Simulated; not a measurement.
The reference is W in the bcc (W type) structure (space group Im-3m, No. 229; a = 3.1838 Å; relaxed with 0.1 eV smearing).

Structures relaxed with plane-wave PAW DFT at the PBE level (unnamed code 420 eV), scalar-relativistic without spin-orbit coupling.

Base:

Simulated powder pattern, Cu Kα1, λ = 1.54056 Å (kinematic, ideal powder, no thermal factors, no anomalous dispersion; the 8 strongest lines at most, above 2 %, up to 2θ = 90°):

```
2θ (°)  I/Imax (%)    hkl
------  ----------  -----
40.02          100  (110)
57.88           17  (200)
72.69           36  (211)
86.36           12  (220)
```

Perturbation: the cell is scaled by 1.0200 in all directions, atoms relaxed at fixed cell.

After the change:

Simulated powder pattern, Cu Kα1, λ = 1.54056 Å (kinematic, ideal powder, no thermal factors, no anomalous dispersion; the 8 strongest lines at most, above 2 %, up to 2θ = 90°):

```json
[
 {"2θ (°)": "39.20", "I/Imax (%)": "100", "hkl": "(110)"},
 {"2θ (°)": "56.64", "I/Imax (%)": "18", "hkl": "(200)"},
 {"2θ (°)": "71.04", "I/Imax (%)": "36", "hkl": "(211)"},
 {"2θ (°)": "84.27", "I/Imax (%)": "12", "hkl": "(220)"}
]
```

The indices refer to the base's conventional cell; one index is shown for lines that coincide.

Only the changed cell carries an imposed strain; the base is relaxed. No phonon test of stability was made. All final runs are without spin polarisation.
